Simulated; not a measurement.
Starting geometry of a relaxation of a model of amorphous In9Ga9Zn9O39W, as a machine-learned potential (CHGNet) left it. It is a model cell: composition and starting density were chosen by hand, and all elements were melted together.

```
Ga9In9WZn9O39
1.0
    9.47546     0.00000     0.00000
    0.00000     9.47546     0.00000
    0.00000     0.00000     9.47546
In Ga Zn O W
9 9 9 39 1
Direct
  0.10509   0.12529   0.84838
  0.73823   0.20929   0.22594
  0.91073   0.81477   0.18961
  0.39006   0.83116   0.81443
  0.57405   0.88775   0.19259
  0.44539   0.17407   0.01336
  0.23586   0.92168   0.12031
  0.19020   0.31151   0.55202
  0.57042   0.42640   0.59613
  0.93859   0.45859   0.07612
  0.25349   0.48251   0.80565
  0.80640   0.81224   0.52300
  0.12274   0.68615   0.55559
  0.93402   0.48747   0.71047
  0.75414   0.97621   0.91646
  0.21063   0.57435   0.20958
  0.39119   0.72807   0.44880
  0.88386   0.42776   0.39184
  0.43009   0.15319   0.39613
  0.77895   0.28245   0.88012
  0.08921   0.21319   0.20733
  0.73342   0.68108   0.83533
  0.05196   0.75857   0.89098
  0.64850   0.58508   0.28934
  0.10820   0.00237   0.43922
  0.88050   0.15030   0.60015
  0.59775   0.06215   0.67533
  0.61156   0.67039   0.08394
  0.53122   0.12666   0.22670
  0.61531   0.86681   0.79627
  0.75083   0.99744   0.55224
  0.05590   0.98473   0.23727
  0.73636   0.79137   0.33161
  0.81603   0.65694   0.64262
  0.29833   0.79696   0.60886
  0.61931   0.13828   0.87575
  0.75741   0.99485   0.11931
  0.37137   0.36934   0.92845
  0.22676   0.62794   0.39571
  0.23147   0.18692   0.37314
  0.33939   0.45665   0.62927
  0.87106   0.50815   0.90169
  0.10399   0.34769   0.77942
  0.34220   0.63408   0.91172
  0.68622   0.39105   0.38036
  0.21986   0.14398   0.04631
  0.39826   0.53024   0.17815
  0.58571   0.53076   0.81845
  0.54617   0.61896   0.47206
  0.86385   0.80335   0.95686
  0.08943   0.11572   0.61254
  0.11590   0.41967   0.14772
  0.61041   0.36539   0.06859
  0.00354   0.82142   0.48042
  0.49394   0.21004   0.57654
  0.38527   0.87103   0.30919
  0.11676   0.72313   0.11302
  0.88860   0.08966   0.82529
  0.79283   0.34037   0.66878
  0.02189   0.47878   0.52123
  0.87340   0.55922   0.23606
  0.92462   0.23529   0.36107
  0.18477   0.91353   0.87801
  0.43561   0.93693   0.01957
  0.09856   0.62172   0.74423
  0.88585   0.26779   0.06892
  0.50117   0.51715   0.00408
```

These are PBE, scalar-relativistic without spin-orbit coupling (plane waves to 420 eV, PAW) values and carry that method's errors. Sampling: the zone centre alone; Fermi-Dirac width 0.02 eV; no spin polarisation. The cell may change its shape at fixed volume.

Neighbours within In-In 3.12 Å, In-Ga 2.90 Å, In-Zn 2.90 Å, In-O 2.58 Å, In-W 3.08 Å, Ga-Ga 2.68 Å, Ga-Zn 2.68 Å, Ga-O 2.28 Å, Ga-W 2.86 Å, Zn-Zn 2.68 Å, Zn-O 2.48 Å, Zn-W 2.86 Å, O-O 1.58 Å, O-W 2.51 Å, W-W 3.04 Å count as bonded. Two cations that share two anions don't count as bonded, nor two that share one unless they lie closer than In-In 3.04 Å, In-Ga 2.82 Å, In-Zn 2.82 Å, In-W 3.00 Å, Ga-Ga 2.61 Å, Ga-Zn 2.61 Å, Ga-W 2.78 Å, Zn-Zn 2.61 Å, Zn-W 2.78 Å, W-W 2.95 Å.

**Question.** What does the relaxation do?

**Answer.** The energy falls by 23 meV/atom in 30 steps, and the largest force component goes from 1.12 to 0.027 eV/Å. The calculation finished and met its thresholds. Stress components of up to 1.3 GPa stay. Mean coordination at one set of cut-offs (metal atoms count anions alone where O, N, F or Cl are present): In 5.67 to 5.67, Ga 4.56 to 4.44, Zn 4.56 to 4.22, O 3.56 to 3.46, W 6.00 to 6.00.

**Question.** Which 12 atoms move most, and how (Å, apart from the cell's own change and a common shift)?

**Answer.** 
| atom | dx | dy | dz |
|---|---|---|---|
| Zn24 | -0.72 | 0.14 | 0.49 |
| O35 | -0.02 | 0.72 | -0.17 |
| O42 | 0.62 | 0.31 | -0.02 |
| O49 | -0.14 | 0.33 | 0.59 |
| O36 | 0.07 | 0.16 | 0.63 |
| O53 | 0.27 | 0.37 | 0.40 |
| O45 | -0.22 | 0.37 | 0.35 |
| Ga13 | -0.22 | -0.35 | -0.30 |
| In2 | 0.05 | -0.15 | -0.45 |
| Zn26 | -0.24 | 0.05 | -0.40 |
| O62 | -0.43 | 0.07 | 0.02 |
| Zn27 | 0.07 | -0.31 | -0.26 |
